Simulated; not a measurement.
We look at the energy of the reaction as written. Reaction: 2 C (graphite) + 1/2 F2 (gas) + 1/2 H2 (gas) → cell A. The sign is products less reactants.

Cell A: a sheet of composition C2HF laid out as a (111) plane of C (diamond, Fd-3m), 4 atoms, hexagonal cell of 2.52 Å (5.5 Å²), symmetry P3m1, 3.0 Å thick under 16 Å of vacuum, in-plane vectors held at the crystal's; planes from bottom to top: F | C × 2 | H, its two faces unlike (dipole correction applied); added, foreign or displaced atoms, above the top plane and below the bottom plane: H bound to 1 C at 1.10 Å; F bound to 1 C at 1.37 Å; a model cell; spin state with PBE: run without spin, k-point mesh 13×13×1.
```
CELL_PARAMETERS angstrom
      2.51510     0.00000     0.00000
     -1.25755     2.17814     0.00000
      0.00000     0.00000    18.91792
ATOMIC_POSITIONS crystal
  C  0.33333 0.66667 0.51976
  C  0.66667 0.33333 0.49438
  H  0.33333 0.66667 0.57813
  F  0.66667 0.33333 0.42175
```

Reference: C (graphite, P6₃/mmc), 4 atoms in the cell, k-point mesh 18×18×6 on the run's own vectors. Conventional cell: a = 2.4650 Å, b = 2.4650 Å, c = 6.7419 Å, α = 90.00°, β = 90.00°, γ = 120.00°.

Reference: an isolated F2 molecule (singlet) in a box of 11 × 11 × 13 Å.

Reference: an isolated H2 molecule (singlet) in a box of 11 × 11 × 13 Å.

Plane-wave PAW calculations with the program, its default PAW set, cutoff 420 eV, 500 eV for r2SCAN. The structures are at rest with PBE+D3(BJ), within the held lattices; other levels are single points on them. HSE06 runs on coarser k-point meshes, mended by the PBE difference between the two meshes. Some cells are metallic or hold partly filled levels, where a hybrid on a coarse mesh is less sure. Neutral cells; Fermi-Dirac smearing of at most 0.05 eV in the solids, energies taken to zero width. The lattices are those relaxed with PBE+D3(BJ) or held as stated, so at other levels the solids can be strained, which adds to the spread. A dispersion term (D3(BJ), or D4 for r2SCAN) was computed beside these levels and is taken off wherever the name lacks it. Nuclei at rest; no vibrational terms. Values are for these cell sizes. Cell A has symmetry P3m1 and got no random move, so less symmetric positions, which may lie lower, weren't tried.

Give the value at the level r2SCAN.

-2.05 eV, for 2 C (graphite) + 1/2 F2 (gas) + 1/2 H2 (gas) → cell A.

How does the value move with the functional?


```json
[
 {"Method": "PBE", "value (eV)": "-1.81", "less r2SCAN": "0.24"},
 {"Method": "PBE+D3(BJ)", "value (eV)": "-1.79", "less r2SCAN": "0.26"},
 {"Method": "r2SCAN+D4", "value (eV)": "-2.02", "less r2SCAN": "0.03"},
 {"Method": "HSE06", "value (eV)": "-2.11", "less r2SCAN": "-0.06"}
]
```

The levels span 0.32 eV, from HSE06 (-2.11) to PBE+D3(BJ) (-1.79).
